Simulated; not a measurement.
Take NaF in the rock salt structure (space group Fm-3m, No. 225; a = 4.7012 Å) as the base. Axes: x, y, z lie along the cube axes.

Structures relaxed with PBE/PAW, no spin-orbit coupling.

Base:

Simulated powder pattern, Co Kα, λ = 1.79026 Å (kinematic, ideal powder, no thermal factors, no anomalous dispersion; the 14 strongest lines at most, above 2 %, up to 2θ = 90°):

| 2θ (°) | I/Imax (%) | hkl |
|---|---|---|
| 38.51 | 2.2 | (111) |
| 44.77 | 100 | (200) |
| 65.17 | 57 | (220) |
| 82.54 | 17 | (222) |

Perturbation: compressive biaxial strain of 3.00 % in the plane normal to [001], as in epitaxy on a mismatched substrate; the out-of-plane cell vector and the atoms relax.

After the change:

Simulated powder pattern, Co Kα, λ = 1.79026 Å (kinematic, ideal powder, no thermal factors, no anomalous dispersion; the 14 strongest lines at most, above 2 %, up to 2θ = 90°):

```
2θ (°)  d (Å)  I/Imax (%)    hkl
------  -----  ----------  -----
39.14   2.672         3.5  (111)
44.03   2.388          58  (002)
46.23   2.280         100  (200)
65.75   1.649          61  (202)
67.45   1.612          28  (220)
84.12   1.336          27  (222)
```

The indices refer to the base's conventional cell; one index is shown for lines that coincide. The space group is now I4/mmm (No. 139).

No phonon test of stability was made.
